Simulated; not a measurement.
For ZrSeS (P3m1, No. 156, 3 atoms in the cell; start mp-1215215), PBE (PAW) gives:

lattice parameter a: 3.741 Å
c axis length: 6.867 Å
bulk modulus: 2.66 GPa
cohesive energy: 5.42 eV/atom

**Question.** What does r²SCAN (PAW) give for the same quantities?

**Answer.** 
- lattice constant a: 3.749 Å (increases by 0.2 %)
- lattice parameter c: 6.269 Å (decreases by 8.7 %)
- bulk modulus: 15.5 GPa (increases by 480 %)
- cohesive energy: 5.41 eV/atom (stays essentially unchanged)

Changes are worked out from the printed values.

Unless a cell is named, each level is at its own relaxed cell (PBE 27.74, r²SCAN 25.44 Å³/atom).

Caveats: ZrSeS is built of layers held together by van der Waals forces, and neither level has a dispersion correction. PBE lacks this attraction and r²SCAN holds only part of it, so c and the bulk modulus are unreliable, above all under PBE; the bulk modulus is −V dP/dV from two relaxed cells at ±2 % in volume (PBE, r²SCAN); the relaxation could not lower the start's symmetry, so the cell can be a saddle point above a distorted one (PBE, r²SCAN). The program's density-functional and Hartree–Fock values are scalar-relativistic unless marked +SOC, with PAW data made under PBE.

A start named mp-… is a Materials Project structure, which need not be a measured phase.
